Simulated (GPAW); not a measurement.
# GPAW on NdSe (Fm-3m, 2 atoms in the cell)

The first run did not converge. Several remedies were tried. Method: DFT LDA (Perdew-Wang 92), plane waves, GPAW PAW datasets LDA (gpaw-data 1.0.1).

The input file:

```python
from ase import Atoms
from ase.units import GPa
from gpaw import GPAW

atoms = Atoms(['Nd', 'Se'],
              cell=[[0.000000, 2.995926, 2.995926],
                    [2.995926, 0.000000, 2.995926],
                    [2.995926, 2.995926, 0.000000]],
              scaled_positions=[[0.000000, 0.000000, 0.000000],
                                [0.500000, 0.500000, 0.500000]],
              pbc=True)

atoms.set_initial_magnetic_moments([3.0, 0.0])

calc = GPAW(spinpol=True,
            mode={'name': 'pw', 'ecut': 850},
            xc='LDA',
            kpts=(5, 5, 5),
            occupations={'name': 'methfessel-paxton', 'width': 0.1, 'order': 0},
            nbands=-10,
            convergence={'density': 1e-05, 'energy': 1e-05},
            symmetry={'symmorphic': False, 'tolerance': 0.0005},
            maxiter=150)

atoms.calc = calc

energy = atoms.get_potential_energy()
print('Energy (eV):', round(energy, 6))
forces = atoms.get_forces()
print('Forces (eV/Ang):')
print(forces.round(5))
stress = atoms.get_stress()
print('Stress (GPa, Voigt):', (stress / GPa).round(4))
```

Log, with long lists cut:

```
     iter     time        total  log10-change:  magmom
                         energy   eigst   dens
iter:   1 --:--:--   -20.707025                   +3.0049
iter:   2 --:--:--   -15.040864   -1.16  -0.82    +1.1405
iter:   3 --:--:--   -13.626746   -0.48  -1.09    +1.3872
iter:   4 --:--:--   -13.478848   -1.77  -1.37    +1.2387
iter:   5 --:--:--   -14.051812   -1.59  -1.54    +1.1868
   [... 141 lines left out ...]
iter: 147 --:--:--   -14.177245   -4.87  -3.14    +3.7526
iter: 148 --:--:--   -14.165227   -3.86  -2.99    +3.7679
iter: 149 --:--:--   -14.155865   -4.12  -2.50    +3.7725
iter: 150 --:--:--   -14.181420   -3.87  -2.41    +3.7662

Did not converge!

Here are some tips:

1) Make sure the geometry and spin-state is physically sound.
2) Use less aggressive density mixing.
3) Solve the eigenvalue problem more accurately at each scf-step.
4) Use a smoother distribution function for the occupation numbers.
5) Try adding more empty states.
6) Use enough k-points.
7) Don't let your structure optimization algorithm take too large steps.
8) Solve the Poisson equation more accurately.
9) Better initial guess for the wave functions.

See details here:

    https://gpaw.readthedocs.io/documentation/convergence.html
Traceback (most recent call last):
   [... frames left out ...]
gpaw.KohnShamConvergenceError: Did not converge!  See text output for help.
```

Q: Which changes of the SCF settings fix it?

A: Two of the changes tried, each made on its own, brought convergence: (1) mixer.method: default → sum; (2) occupations.name: methfessel-paxton → fermi-dirac; occupations.width: 0.1 eV → 0.2 eV; occupations.order: 0 → default.

```tsv
change	ending	iterations	free energy (eV/atom)	net moment (μB/atom)
eigensolver: default → rmm-diis	not converged	150	–	–
eigensolver: default → cg	not converged	150	–	–
mixer.method: default → sum	converged	27	-7.1208	1.87
mixer.method: default → difference; mixer.beta_m: default → 0.2; mixer.nmaxold_m: default → 3	not converged	150	–	–
occupations.name: methfessel-paxton → fermi-dirac; occupations.width: 0.1 eV → 0.2 eV; occupations.order: 0 → default	converged	43	-7.4506	1.83
```

The free energies include the smearing's entropy term. The two converged runs differ in smearing, so their free energies don't show which state is lower.

The starting cell comes from a database of computed structures (which also holds hypothetical and non-ambient phases and stackings), without a prior relaxation at this level. Its lattice was rescaled by up to half a per cent.
